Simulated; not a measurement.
# A computed series for Si: response to strain

Start from Si in the diamond structure (space group Fd-3m, No. 227; a = 5.444 Å). Axes: x, y, z lie along the cube axes.

Strains are applied to the cell and any free atomic positions relax; under biaxial strain the out-of-plane vector relaxes too.

Method: r2SCAN, PAW, cutoff 500 eV, no spin-orbit coupling, earlier PAW set.

```json
[
 {"variant": "base", "electron mass": "0.91 mₑ along k, 0.19 mₑ across (off the special points)", "space group": "Fd-3m (No. 227)", "gap character": "indirect, Γ → Γ–X (87 % along)", "shortest interatomic distance": "2.357 Å"},
 {"variant": "biaxial strain −1.74 %, plane normal [001], relaxed out of plane", "electron mass": "0.89 mₑ along k, 0.19 mₑ across (off the special points)", "space group": "I4_1/amd (No. 141)", "gap character": "indirect, Γ → Γ–X (87 % along)", "shortest interatomic distance": "2.340 Å"},
 {"variant": "biaxial strain −1.51 %, plane normal [001], relaxed out of plane", "electron mass": "0.90 mₑ along k, 0.19 mₑ across (off the special points)", "space group": "I4_1/amd (No. 141)", "gap character": "indirect, Γ → Γ–X (87 % along)", "shortest interatomic distance": "2.342 Å"},
 {"variant": "biaxial strain −1.04 %, plane normal [001], relaxed out of plane", "electron mass": "0.90 mₑ along k, 0.19 mₑ across (off the special points)", "space group": "I4_1/amd (No. 141)", "gap character": "indirect, Γ → Γ–X (87 % along)", "shortest interatomic distance": "2.347 Å"},
 {"variant": "biaxial strain +3.26 %, plane normal [110], relaxed out of plane", "electron mass": "0.94 mₑ along k, 0.19 mₑ across (off the special points)", "space group": "Imma (No. 74)", "gap character": "indirect, Γ → Γ–T (80 % along)", "shortest interatomic distance": "2.379 Å"},
 {"variant": "biaxial strain +2.84 %, plane normal [111], relaxed out of plane", "electron mass": "–", "space group": "R-3m (No. 166)", "gap character": "indirect, Γ → F–Γ (13 % along)", "shortest interatomic distance": "2.360 Å"},
 {"variant": "isotropic strain +0.79 %", "electron mass": "0.93 mₑ along k, 0.20 mₑ across (off the special points)", "space group": "Fd-3m (No. 227)", "gap character": "indirect, Γ → Γ–X (87 % along)", "shortest interatomic distance": "2.376 Å"},
 {"variant": "uniaxial strain ε_zz = +3.83 %", "electron mass": "0.94 mₑ along k, 0.19 mₑ across (off the special points)", "space group": "I4_1/amd (No. 141)", "gap character": "indirect, Γ → k = (0, 0.400, 0.400) in the run's primitive reciprocal basis", "shortest interatomic distance": "2.388 Å"},
 {"variant": "tensor shear ε_xz = −0.50 %", "electron mass": "–", "space group": "Imma (No. 74)", "gap character": "indirect, Γ → k = (0.400, 0, 0.400) in the run's primitive reciprocal basis", "shortest interatomic distance": "2.353 Å"}
]
```

The biaxial case with plane normal [110] was relaxed in a doubled cell and then solved in the primitive one. The band edge is the lowest k-point sampled, on the band path or the 10×10×10 mesh, not an interpolated minimum. Shifts between 80 % and 87 % along, or to k = 0.400, are therefore within the sampling step and don't show that strain moves the minimum. Masses are band curvatures over ±0.01 Å⁻¹ around that sampled point, so small changes in the mass along k can come from the sampling too. A dash means that no mass is listed. Along k means along the line from Γ to the band edge. Whether these cells are dynamically stable was not tested. Labels are those of the standard path for the cell's own space group.
